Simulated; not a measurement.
How far PBE and r2SCAN part for LaAlO3

Start from LaAlO3 (space group R-3c, No. 167; a = 5.4124 Å, c = 13.1925 Å (hexagonal axes)).

(Cell as relaxed with PBE.)

Levels (PAW, earlier PAW set): PBE (420 eV, no SOC); r2SCAN (500 eV, no spin-orbit coupling).

Each level relaxes its own structure.

```tsv
quantity	PBE	r2SCAN
volume per atom	11.16 Å³	10.90 Å³
lattice parameter a	5.412 Å	5.367 Å
lattice parameter c	13.193 Å	13.108 Å
band gap	4.02 eV	4.38 eV
gap character	indirect, F → Γ	indirect, F → Γ
```

PBE's volume per atom lies 0.26 Å³ above r2SCAN's (2.4 %); PBE's lattice parameter a lies 0.045 Å above r2SCAN's (0.8 %); PBE's lattice parameter c lies 0.085 Å above r2SCAN's (0.6 %); PBE's band gap lies 0.36 eV below r2SCAN's; the two agree on the gap character. Neither level is exact; r2SCAN is the comparison here, not a measurement.

No phonon test of stability was made.
